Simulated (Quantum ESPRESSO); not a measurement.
## Variants of one calculation on BaCu₄As₂ (R-3m, 7 atoms in the cell)

```xyz
7
Lattice="2.0636 1.1914 8.0545 -2.0636 1.1914 8.0545 0.0000 -2.3828 8.0545" Properties=species:S:1:pos:R:3 pbc="T T T"
Ba     0.0000     0.0000     0.0000
Cu     0.0000     0.0000    13.4489
Cu     0.0000     0.0000    10.7145
Cu     0.0000     0.0000    20.6734
Cu     0.0000     0.0000     3.4900
As     0.0000     0.0000    18.2762
As     0.0000     0.0000     5.8872
```

Base run A: Quantum ESPRESSO 7.5 with PBEsol, PSlibrary PAW (PBE) pseudopotentials, self-consistent single point.

Its settings: ecutwfc = 50 Ry; ecutrho = 300 Ry; occupations = smearing; smearing = marzari-vanderbilt; degauss = 0.0099958 Ry; input_dft = pbesol; K_POINTS = automatic 5 5 5 0 0 0; conv_thr = 1e-09 Ry; mixing_beta = 0.4.

The starting cell comes from a database of computed structures (which also holds hypothetical and non-ambient phases and stackings), without a prior relaxation at this level. Its lattice was rescaled by a random factor within 2.5 % of one. Spin polarisation is off. The run gives no clean gap (levels at the Fermi energy touch, overlap or are partly filled at this smearing), which alone does not show that the compound is a metal.

ΔF is the free energy per atom less that of run A. 

Run A gave: pressure (GPa) 1.58; largest force (eV/Å) 0.190; k-points 19.

Runs:
- B: ecutwfc: 50 Ry → 57 Ry; ecutrho: 300 Ry → 342 Ry
- C: K_POINTS: automatic 5 5 5 0 0 0 → automatic 2 2 2 0 0 0
- D: smearing: marzari-vanderbilt → gaussian; degauss: 0.0099958 Ry → 0.0073499 Ry
- E: K_POINTS: automatic 5 5 5 0 0 0 → automatic 4 4 4 0 0 0
- F: lattice scaled by 0.97; ecutwfc: 50 Ry → 30 Ry; ecutrho: 300 Ry → 180 Ry
- G: mixing_beta: 0.4 → 0.2; mixing_mode: default → plain
- H: occupations: smearing → tetrahedra; smearing: marzari-vanderbilt → default; degauss: 0.0099958 Ry → default

What does run F change against A?

The free energy rises by 193 meV/atom, the pressure goes from 1.58 to 4.16 GPa and the largest force goes from 0.190 to 0.776 eV/Å. The compression and the lower cutoff act together here, so these are not the effects of compression alone: at 30 Ry the incomplete basis also shifts the energy and the stress.

What does run H change against A?

The free energy hardly moves (within 1 meV/atom), the pressure goes from 1.58 to 2.06 GPa and the largest force goes from 0.190 to 0.220 eV/Å. The 5×5×5 mesh is not converged here (compare run E), so these shifts belong to this coarse mesh, and the close energies do not show that either is converged.

```
run  ΔF (meV/atom)  pressure (GPa)  largest force (eV/Å)  k-points
---  -------------  --------------  --------------------  --------
A             0.00            1.58                 0.190        19
B             -7.6            2.10                 0.190        19
C            167.4            1.01                 1.299         4
D            -1.10            1.58                 0.192        19
E             13.8            1.74                 0.279        13
F            193.4            4.16                 0.776        19
G             0.00            1.58                 0.190        19
H            -0.51            2.06                 0.220        19
```
